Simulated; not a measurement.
Pair distribution function (Al-Al) of Al3Sc (Cu3Au type, fully ordered), cell Sc8Al24, with the crystal as the starting point [in the run: it stayed crystalline; mean temperature 308 K (target 300 K); density 2.98 g/cm³; 2×2×2 k-points, which a denser mesh shifts by -0.1 GPa in pressure and 0.02 eV/Å in forces], from MD at 308 K. The numbers are results of PBE (plane waves, PAW), not measurements. Volume per atom 17.56 Å³, mean pressure 0.1 GPa.

```csv
r (Å),g(r)
1.90,0.00
1.94,0.00
1.98,0.00
2.02,0.00
2.06,0.00
2.10,0.00
2.14,0.00
2.18,0.00
2.22,0.00
2.26,0.00
2.30,0.00
2.34,0.00
2.38,0.00
2.42,0.00
2.46,0.00
2.50,0.00
2.54,0.00
2.58,0.00
2.62,0.05
2.66,0.17
2.70,0.55
2.74,1.40
2.78,2.99
2.82,4.77
2.86,6.24
2.90,7.11
2.94,6.79
2.98,5.62
3.02,3.75
3.06,2.23
3.10,1.23
3.14,0.59
3.18,0.22
3.22,0.09
3.26,0.03
3.30,0.02
3.34,0.00
3.38,0.00
3.42,0.00
3.46,0.00
3.50,0.00
3.54,0.00
3.58,0.00
3.62,0.00
3.66,0.00
3.70,0.00
3.74,0.00
3.78,0.02
3.82,0.04
3.86,0.11
3.90,0.25
3.94,0.46
3.98,0.91
4.02,1.52
4.06,2.12
4.10,2.51
```

State where the first shell ends and the number of neighbours in it.

g is nil from 3.34 to 3.74 Å, so any cut there serves; 8.0 Al round each Al in the shell, from n = 4πρ∫r²g(r)dr, where ρ is the number density of the Al atoms alone (24 of the 32 atoms in the cell).
